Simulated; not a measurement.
The parent structure is ZnS in the wurtzite structure (space group P6_3mc, No. 186; a = 3.845 Å, c = 6.305 Å). Axes: x lies along a and z along c of the hexagonal cell.

All numbers come from PBE/PAW, spin-orbit coupling left out.

Before the change:

| Item | Value |
|---|---|
| Valence-band top at Γ | 0.00, 0.00, -0.07 eV |

Now apply this change: a pure shear with ε_xz = ε_zx = 0.0200, atoms relaxed at fixed cell.

### Question
What happens to the valence-band top at Γ?

### Answer
The valence-band top at Γ (three highest levels, from the VBM) becomes 0.00, -0.05, -0.17 eV (base: 0.00, 0.00, -0.07 eV).

### Question
Estimate the effect on the largest internal atomic displacement.

### Answer
The largest internal atomic displacement comes out as 0.011 Å.

The levels and masses belong to the bands next to the band gap. The cells carry an imposed strain or load. Whether these cells are dynamically stable was not tested.
